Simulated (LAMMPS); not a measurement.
Atomistic model of a symmetric tilt boundary about [001] in Ni (fcc), boundary plane (13 5 0) of one grain on (13 -5 0) of the other.

Computed with classical force field (static), pair style eam/alloy, file CuNi.eam.alloy; code LAMMPS.

```
Quantity                                                              Result
------------------------------------  --------------------------------------
boundary energy (lowest found)                                     1.26 J/m²
excess volume                                                         0.36 Å
Σ                                                                         97
rotation about the axis                                              42.08 °
disorientation (full cubic symmetry)                                 42.08 °
largest excess energy of an atom                                     0.38 eV
lattice constant at 0 K                                              3.520 Å
cost                                  about 15 core-minutes (a rough figure)
```

Potential: file CuNi.eam.alloy of the LAMMPS distribution; its header cites Onat and Durukanoglu, J Phys Cond Matt, 26, 035404 (2014).
